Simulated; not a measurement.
Subject: the surface energy of the BaO(100) slab, the mean of its two faces. Reaction: 7 BaO (rock salt) → cell A.

Cell A: a slab of BaO (rock salt, Fm-3m) cut along (100), 14 atoms, square cell of 3.94 Å (15.5 Å²), symmetry P4/mmm, 16.7 Å thick under 16 Å of vacuum, in-plane vectors held at the crystal's; planes from bottom to top: BaO × 7; all atoms within 0.5 Å of the crystal's sites, so no reconstruction; spin state with PBE: run without spin, k-point mesh 8×8×1.
```yaml
crystal:
  lattice:
    - [3.94168, 0.00000, 0.00000]
    - [0.00000, 3.94168, 0.00000]
    - [0.00000, 0.00000, 32.72313]
  atoms:
    - { symbol: Ba, position: [0.00000, 0.00000, 0.24544] }
    - { symbol: O, position: [0.50000, 0.50000, 0.24991] }
    - { symbol: Ba, position: [0.50000, 0.50000, 0.32883] }
    - { symbol: O, position: [0.00000, 0.00000, 0.32596] }
    - { symbol: Ba, position: [0.00000, 0.00000, 0.41498] }
    - { symbol: O, position: [0.50000, 0.50000, 0.41605] }
    - { symbol: Ba, position: [0.50000, 0.50000, 0.50000] }
    - { symbol: O, position: [0.00000, 0.00000, 0.50000] }
    - { symbol: Ba, position: [0.00000, 0.00000, 0.58502] }
    - { symbol: O, position: [0.50000, 0.50000, 0.58395] }
    - { symbol: Ba, position: [0.50000, 0.50000, 0.67117] }
    - { symbol: O, position: [0.00000, 0.00000, 0.67404] }
    - { symbol: Ba, position: [0.00000, 0.00000, 0.75456] }
    - { symbol: O, position: [0.50000, 0.50000, 0.75009] }
```

Reference: BaO (rock salt, Fm-3m), 2 atoms in the cell, a perfect crystal on lattice vectors that match the other cells', k-point mesh 8×8×11 on the run's own vectors.

Computed with an electronic-structure code (plane waves, PAW), its PAW set soft_1, cutoff 420 eV. The structures are at rest with PBE, within the held lattices; other levels are single points on them. HSE06 runs on coarser k-point meshes, mended by the PBE difference between the two meshes. Neutral cells; Fermi-Dirac smearing of at most 0.05 eV in the solids, energies taken to zero width. The lattices are those relaxed with PBE, so at other levels the solids can be strained, which adds to the spread. A dispersion term (D3(BJ), or D4 for r2SCAN) was computed beside these levels and is taken off wherever the name lacks it. Nuclei at rest; no vibrational terms. The structures are the rest points that the relaxations reached, not proven lowest. The runs are scalar-relativistic, without spin-orbit coupling. No correction for cell size.

Task: What value does HSE06 give?

Result: 0.36 J/m², for 7 BaO (rock salt) → cell A.

Task: How does the value move with the functional?

Result: 
| Level | value (J/m²) | less HSE06 |
|---|---|---|
| PBE | 0.31 | -0.05 |

PBE gives a surface energy 0.05 J/m² lower than HSE06 on the same structures.

The program is an electronic-structure code.
